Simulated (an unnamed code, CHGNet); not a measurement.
# Tetragonal perovskite PbTiO₃: equilibrium volume per atom by level of theory

No measured value is used here.

```json
[
 {"level (code)": "CHGNet-r²SCAN", "value (Å³/atom)": "12.86"},
 {"level (code)": "LDA (unnamed code)", "value (Å³/atom)": "12.05"},
 {"level (code)": "PBEsol (unnamed code)", "value (Å³/atom)": "12.71"},
 {"level (code)": "PBEsol+SOC (unnamed code)", "value (Å³/atom)": "12.82"},
 {"level (code)": "r²SCAN (unnamed code)", "value (Å³/atom)": "13.24"},
 {"level (code)": "r²SCAN+SOC (unnamed code)", "value (Å³/atom)": "13.29"}
]
```

Density-functional levels without +SOC have no spin–orbit coupling. Cutoffs differ between the levels. The unnamed code's density-functional and Hartree–Fock values are scalar-relativistic unless marked +SOC, with PAW data made under PBE.

Machine-learned potentials (CHGNet-r²SCAN) are trained on DFT data: a solid inside that data is no test of them.

The unnamed code is a quantum-chemistry and plane-wave program.
